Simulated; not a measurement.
```xyz
24
Lattice="3.0378 0.0000 0.0000 0.0000 3.0378 0.0000 0.0000 0.0000 25.4876" Properties=species:S:1:pos:R:3 pbc="T T T"
Mg     0.0000     0.0000     0.0246
O      1.5189     1.5189     0.0281
Mg     1.5189     1.5189     2.1410
O      0.0000     0.0000     2.1395
Mg     0.0000     0.0000     4.2530
O      1.5189     1.5189     4.2540
Mg     1.5189     1.5189     6.3669
O      0.0000     0.0000     6.3659
Mg     0.0000     0.0000     8.4788
O      1.5189     1.5189     8.4803
Mg     1.5189     1.5189    10.5952
O      0.0000     0.0000    10.5917
Ti     0.0000     0.0000    12.8578
N      1.5189     1.5189    12.7464
Ti     1.5189     1.5189    14.8946
N      0.0000     0.0000    14.8828
Ti     0.0000     0.0000    16.9687
N      1.5189     1.5189    17.0158
Ti     1.5189     1.5189    19.1387
N      0.0000     0.0000    19.0916
Ti     0.0000     0.0000    21.2128
N      1.5189     1.5189    21.2246
Ti     1.5189     1.5189    23.2496
N      0.0000     0.0000    23.3610
```

These are PBE (plane waves to 420 eV, PAW) values and carry that method's errors. No spin–orbit coupling; the runs are not spin-polarised. Its k-point mesh 12×12×2, Fermi–Dirac width 0.05 eV.

This cell holds two materials in layers. Name them, and give its band alignment.

A (001) superlattice of 6 layers of MgO and 6 of TiN (both in the rock salt type), in-plane lattice that of MgO strained by +1 %; the cell holds Mg6O6Ti6N6. TiN is a metal, and barriers are from its Fermi level to the edges of the other layer.
| Quantity | Result |
|---|---|
| strain of bulk MgO held on this lattice, in plane and along the normal | +1.00 %, then -0.65 % |
| strain of bulk TiN held on this lattice, in plane and along the normal | +1.16 %, then -0.47 % |
| hole barrier (PBE) | 3.38 eV |
| electron barrier (PBE) | 0.95 eV |
